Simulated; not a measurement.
Take HfN in the rock salt structure (space group Fm-3m, No. 225; a = 4.502 Å; relaxed with 0.1 eV smearing) as the base. Axes: x, y, z lie along the cube axes.

Method: PBEsol (PAW, no SOC).

Base values:

Pressure: 0.0 GPa
Shortest interatomic distance: 2.251 Å

Now apply this change: the cell is compressed by 3.00 % along z with no lateral relaxation, atoms relaxed at fixed cell.

Problem. Estimate the effect on the pressure.

Solution. The pressure (mean of the normal stresses, compression positive) goes from zero to 9.9 GPa.

Problem. How does this affect the energy relative to the base?

Solution. The energy rises by 23 meV/atom.

The cells carry an imposed strain or load. No phonon test of stability was made. The final runs are not spin-polarised. An odd electron count without spin: HfN.
